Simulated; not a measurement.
Seebeck coefficient (μV/K, mean over directions) of p-type TiO$_{2}$ (P4_2/mnm) against carrier density, PBEsol, rigid bands run with an electronic-structure code. Computed gap 1.87 eV; densities at which minority carriers matter at this gap, or further valleys turn the trend, are left out. Conductivity mass 2.2 mₑ (harmonic mean over directions), N_v = 1.0e20 cm⁻³ at 300 K.

```tsv
hole density	300 K	500 K
1e16 cm⁻³	1007	1064
1e17 cm⁻³	808	866
1e18 cm⁻³	610	667
3e18 cm⁻³	(withheld)	573
1e19 cm⁻³	412	469
3e19 cm⁻³	318	(withheld)
1e20 cm⁻³	217	272
3e20 cm⁻³	(withheld)	183
1e21 cm⁻³	62	98
```

Question: What belongs in the gaps?

Answer: 
- 3e18 cm⁻³, 300 K: 515
- 3e19 cm⁻³, 500 K: 375
- 3e20 cm⁻³, 300 K: 132

Rigid bands with a gap fixed in temperature, one relaxation time for all states, no polarons or phonon drag, and whether or not such doping can be reached. Spin-orbit coupling is left out; where it splits the top of the valence band, N_v and the p-type Seebeck coefficient come out somewhat high without it.
